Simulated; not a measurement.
Consider a periodic stack without vacuum, theta Al2O3 (1 0 0) on cubic SrTiO3 (1 1 0), 6 anions of the cut taken off so that formal charges cancel (film strained to the substrate, started from cuts of the bulks and a machine-learned relaxation; slabs Sr12Ti12O42 and Al32O42, which can lie off the formulas): substrate slab Sr12Ti12O42, film Al32O42, surface cells [[0, -1], [3, -1]] and [[0, -1], [4, -1]], film strained by -1.8 and +0.4 %, outermost planes O/O and AlO/AlO as cut, which need not be the usual terminations and can put a slab off its formula. Its start:

```yaml
crystal:
  lattice:
    - [5.56747, 0.00000, 0.07506]
    - [5.56747, 11.81038, 0.02043]
    - [2.65399, 2.83827, 24.76091]
  atoms:
    - { symbol: Sr, position: [0.83473, 0.94590, 0.10137] }
    - { symbol: Sr, position: [0.51920, 0.29835, 0.08923] }
    - { symbol: Sr, position: [0.15629, 0.63277, 0.10234] }
    - { symbol: Ti, position: [0.19151, 0.12183, 0.09917] }
    - { symbol: Ti, position: [0.88380, 0.46585, 0.09062] }
    - { symbol: Ti, position: [0.46556, 0.79161, 0.08922] }
    - { symbol: O, position: [0.50169, 0.11232, 0.04885] }
    - { symbol: O, position: [0.11155, 0.50573, 0.04133] }
    - { symbol: O, position: [0.75410, 0.80661, 0.04929] }
    - { symbol: O, position: [0.74570, 0.19991, 0.96119] }
    - { symbol: O, position: [0.49863, 0.43412, 0.95863] }
    - { symbol: O, position: [0.21942, 0.80601, 0.04391] }
    - { symbol: O, position: [0.28876, 0.96630, 0.09938] }
    - { symbol: O, position: [0.98263, 0.30512, 0.08244] }
    - { symbol: O, position: [0.63185, 0.62217, 0.09806] }
    - { symbol: Sr, position: [0.30591, 0.92257, 0.21174] }
    - { symbol: Sr, position: [0.96579, 0.27222, 0.20747] }
    - { symbol: Sr, position: [0.61538, 0.61157, 0.20828] }
    - { symbol: Ti, position: [0.64368, 0.10217, 0.20919] }
    - { symbol: Ti, position: [0.30876, 0.43520, 0.20794] }
    - { symbol: Ti, position: [0.95111, 0.76803, 0.21041] }
    - { symbol: O, position: [0.85218, 0.13258, 0.13921] }
    - { symbol: O, position: [0.56027, 0.44199, 0.15228] }
    - { symbol: O, position: [0.23039, 0.77933, 0.15631] }
    - { symbol: O, position: [0.35369, 0.12267, 0.15582] }
    - { symbol: O, position: [0.07574, 0.44265, 0.14777] }
    - { symbol: O, position: [0.72315, 0.77935, 0.15775] }
    - { symbol: O, position: [0.79702, 0.94007, 0.20532] }
    - { symbol: O, position: [0.45364, 0.27042, 0.21089] }
    - { symbol: O, position: [0.12448, 0.60082, 0.20847] }
    - { symbol: Sr, position: [0.76104, 0.90568, 0.32676] }
    - { symbol: Sr, position: [0.43948, 0.23677, 0.31891] }
    - { symbol: Sr, position: [0.07314, 0.59212, 0.32593] }
    - { symbol: Ti, position: [0.10792, 0.07543, 0.32062] }
    - { symbol: Ti, position: [0.75215, 0.41689, 0.31681] }
    - { symbol: Ti, position: [0.41818, 0.74131, 0.32805] }
    - { symbol: O, position: [0.38395, 0.08805, 0.26475] }
    - { symbol: O, position: [0.97993, 0.42717, 0.25696] }
    - { symbol: O, position: [0.70315, 0.75903, 0.26996] }
    - { symbol: O, position: [0.89228, 0.09215, 0.25496] }
    - { symbol: O, position: [0.48220, 0.42726, 0.27147] }
    - { symbol: O, position: [0.19695, 0.75505, 0.26950] }
    - { symbol: O, position: [0.26063, 0.91006, 0.32157] }
    - { symbol: O, position: [0.91162, 0.24771, 0.31894] }
    - { symbol: O, position: [0.60277, 0.57874, 0.32189] }
    - { symbol: Sr, position: [0.20601, 0.89703, 0.42822] }
    - { symbol: Sr, position: [0.89681, 0.21651, 0.42280] }
    - { symbol: Sr, position: [0.50582, 0.56516, 0.44340] }
    - { symbol: Ti, position: [0.57005, 0.06342, 0.43890] }
    - { symbol: Ti, position: [0.19094, 0.39303, 0.42551] }
    - { symbol: Ti, position: [0.83007, 0.73149, 0.45236] }
    - { symbol: O, position: [0.82116, 0.06392, 0.36992] }
    - { symbol: O, position: [0.49912, 0.41269, 0.38867] }
    - { symbol: O, position: [0.17570, 0.72505, 0.38510] }
    - { symbol: O, position: [0.32389, 0.06614, 0.37382] }
    - { symbol: O, position: [0.03181, 0.39879, 0.36586] }
    - { symbol: O, position: [0.65753, 0.73109, 0.38549] }
    - { symbol: O, position: [0.75573, 0.88410, 0.43573] }
    - { symbol: O, position: [0.42317, 0.22579, 0.42659] }
    - { symbol: O, position: [0.02818, 0.54399, 0.44139] }
    - { symbol: O, position: [0.27614, 0.06002, 0.47969] }
    - { symbol: O, position: [0.92969, 0.34899, 0.47555] }
    - { symbol: O, position: [0.50781, 0.75607, 0.49201] }
    - { symbol: O, position: [0.82111, 0.05282, 0.48332] }
    - { symbol: O, position: [0.54623, 0.40905, 0.56349] }
    - { symbol: O, position: [0.05492, 0.67732, 0.51765] }
    - { symbol: Al, position: [0.05502, 0.94996, 0.90051] }
    - { symbol: Al, position: [0.03872, 0.19274, 0.92050] }
    - { symbol: Al, position: [0.77568, 0.44988, 0.92145] }
    - { symbol: Al, position: [0.54680, 0.70401, 0.92776] }
    - { symbol: Al, position: [0.73920, 0.13704, 0.62731] }
    - { symbol: Al, position: [0.28350, 0.38413, 0.60516] }
    - { symbol: Al, position: [0.95424, 0.64954, 0.58681] }
    - { symbol: Al, position: [0.73230, 0.90324, 0.59662] }
    - { symbol: Al, position: [0.61454, 0.09418, 0.98044] }
    - { symbol: Al, position: [0.39264, 0.32363, 0.94425] }
    - { symbol: Al, position: [0.14410, 0.55871, 0.96259] }
    - { symbol: Al, position: [0.97977, 0.79167, 0.99251] }
    - { symbol: Al, position: [0.08522, 0.02279, 0.53288] }
    - { symbol: Al, position: [0.88171, 0.30398, 0.54262] }
    - { symbol: Al, position: [0.69228, 0.49340, 0.58834] }
    - { symbol: Al, position: [0.39426, 0.78720, 0.56465] }
    - { symbol: O, position: [0.87301, 0.95123, 0.96619] }
    - { symbol: O, position: [0.28047, 0.67678, 0.96730] }
    - { symbol: O, position: [0.89148, 0.16365, 0.56147] }
    - { symbol: O, position: [0.03693, 0.89344, 0.55922] }
    - { symbol: O, position: [0.30684, 0.19229, 0.95185] }
    - { symbol: O, position: [0.05362, 0.43324, 0.95457] }
    - { symbol: O, position: [0.82216, 0.69311, 0.96160] }
    - { symbol: O, position: [0.01626, 0.38453, 0.57290] }
    - { symbol: O, position: [0.65599, 0.63339, 0.57639] }
    - { symbol: O, position: [0.45675, 0.91268, 0.56506] }
    - { symbol: O, position: [0.62862, 0.01962, 0.63784] }
    - { symbol: O, position: [0.40875, 0.25070, 0.64427] }
    - { symbol: O, position: [0.11336, 0.51658, 0.63352] }
    - { symbol: O, position: [0.85212, 0.75917, 0.63206] }
    - { symbol: O, position: [0.15461, 0.07207, 0.88316] }
    - { symbol: O, position: [0.91929, 0.33005, 0.88125] }
    - { symbol: O, position: [0.67011, 0.58819, 0.88429] }
    - { symbol: O, position: [0.39085, 0.83869, 0.88554] }
    - { symbol: Al, position: [0.98904, 0.11272, 0.70712] }
    - { symbol: Al, position: [0.73129, 0.35834, 0.69710] }
    - { symbol: Al, position: [0.46894, 0.62789, 0.68471] }
    - { symbol: Al, position: [0.21133, 0.87904, 0.68065] }
    - { symbol: Al, position: [0.79507, 0.97359, 0.82144] }
    - { symbol: Al, position: [0.57370, 0.21335, 0.83632] }
    - { symbol: Al, position: [0.30358, 0.47550, 0.83724] }
    - { symbol: Al, position: [0.05087, 0.72298, 0.84188] }
    - { symbol: Al, position: [0.59814, 0.98808, 0.71505] }
    - { symbol: Al, position: [0.35629, 0.24142, 0.72221] }
    - { symbol: Al, position: [0.09601, 0.49757, 0.71780] }
    - { symbol: Al, position: [0.84685, 0.74319, 0.71268] }
    - { symbol: Al, position: [0.19149, 0.09745, 0.80720] }
    - { symbol: Al, position: [0.93314, 0.35223, 0.80628] }
    - { symbol: Al, position: [0.67817, 0.60315, 0.80759] }
    - { symbol: Al, position: [0.42967, 0.84454, 0.80556] }
    - { symbol: O, position: [0.68630, 0.10778, 0.73072] }
    - { symbol: O, position: [0.42322, 0.36843, 0.72530] }
    - { symbol: O, position: [0.17896, 0.62085, 0.71726] }
    - { symbol: O, position: [0.93240, 0.86458, 0.71718] }
    - { symbol: O, position: [0.09636, 0.97924, 0.79387] }
    - { symbol: O, position: [0.85116, 0.22548, 0.79743] }
    - { symbol: O, position: [0.59726, 0.47835, 0.80319] }
    - { symbol: O, position: [0.34124, 0.72432, 0.80333] }
    - { symbol: O, position: [0.26174, 0.11715, 0.72910] }
    - { symbol: O, position: [0.99484, 0.36589, 0.72741] }
    - { symbol: O, position: [0.73192, 0.61953, 0.72306] }
    - { symbol: O, position: [0.48340, 0.86449, 0.71903] }
    - { symbol: O, position: [0.53293, 0.96687, 0.79495] }
    - { symbol: O, position: [0.29736, 0.22370, 0.80207] }
    - { symbol: O, position: [0.04333, 0.48164, 0.79839] }
    - { symbol: O, position: [0.79368, 0.72844, 0.79965] }
    - { symbol: O, position: [0.70135, 0.07325, 0.86916] }
    - { symbol: O, position: [0.42779, 0.33471, 0.87167] }
    - { symbol: O, position: [0.16755, 0.58640, 0.87980] }
    - { symbol: O, position: [0.92626, 0.85465, 0.87054] }
    - { symbol: O, position: [0.07319, 0.02428, 0.65467] }
    - { symbol: O, position: [0.86181, 0.23909, 0.66035] }
    - { symbol: O, position: [0.62015, 0.49266, 0.65768] }
    - { symbol: O, position: [0.34725, 0.76075, 0.64246] }
```

The start was prepared with a machine-learned potential, and the result is one local minimum, with the in-plane cell held and forces under 0.04 eV/Å; the film can end far from its bulk form.

Level of theory: PBE (plane waves to 420 eV, PAW). No spin–orbit coupling; the runs are not spin-polarised; PBE gaps are too small against experiment. Its k-point mesh 5×2×1, Fermi–Dirac width 0.05 eV.

Problem. Predict the relaxed interface.

Solution. 
```
Quantity                                                                                      Value
--------------------------------------------------------------------------------  -----------------
interface area                                                                              65.8 Å²
period                                                                                      24.88 Å
heights between the nearest atoms of the two slabs at the two interfaces          -1.02 and -0.45 Å
Al–O contacts across the interfaces within 1.22 times the sum of covalent radii     19, mean 1.84 Å
Al–Sr contacts across the interfaces within 1.22 times the sum of covalent radii     7, mean 3.48 Å
O–Sr contacts across the interfaces within 1.22 times the sum of covalent radii      1, mean 2.98 Å
Al–Ti contacts across the interfaces within 1.22 times the sum of covalent radii     1, mean 3.37 Å
```
